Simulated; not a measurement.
System: Ta-vacancy pair (Ta on one host Cu site, one Cu site vacant) in fcc Cu (neutral cell). The step: Ta and the vacancy change places (Ta-vacancy distance between ideal sites 2.57 Å throughout); the atom moves 2.29 Å along (0.00, 0.45, 0.45) of the unit cell; the moving atom starts with neighbours 4 Cu at 2.57, 2 Cu at 2.60, 4 Cu at 2.65, Cu at 2.68 Å and ends with 4 Cu at 2.57, 2 Cu at 2.60, 4 Cu at 2.65, Cu at 2.68 Å. DFT values are from the program (plane-wave PAW, 420 eV unless said) in a cell of 32 host sites, spin-restricted, static, with no finite-size correction. Forms of the defect that were not tried may lie lower. The start lies 0.097 eV above the lowest site run (PBE). The 2×2×2 mesh is not converged for this barrier, as the two PBE rows show, so the r2SCAN value on that mesh is to be compared only with PBE on the same mesh and not taken as a converged barrier. For the PBE band: the saddle point's order was not checked, and it lies on a symmetry element of the cell, where a band can be held.

```json
[
 {"Level": "CHGNet universal potential (has no charge state), its own band", "Forward barrier (eV)": "0.60", "Cost of the band or of the saddle's single point": "-"},
 {"Level": "PBE, a 2×2×2 k-point mesh shifted by half a step, band relaxed", "Forward barrier (eV)": "0.94", "Cost of the band or of the saddle's single point": "very roughly 24 core-minutes"},
 {"Level": "PBE, a 4×4×4 k-point mesh shifted by half a step, same geometries", "Forward barrier (eV)": "0.69", "Cost of the band or of the saddle's single point": "very roughly 6 core-minutes"},
 {"Level": "r2SCAN at 500 eV, a 2×2×2 k-point mesh shifted by half a step, same geometries", "Forward barrier (eV)": "___", "Cost of the band or of the saddle's single point": "very roughly 3.0 core-minutes"}
]
```

Task: Complete the blanks.

Result: 
- r2SCAN at 500 eV, a 2×2×2 k-point mesh shifted by half a step, same geometries, Forward barrier (eV): 0.99

The program is an electronic-structure code.
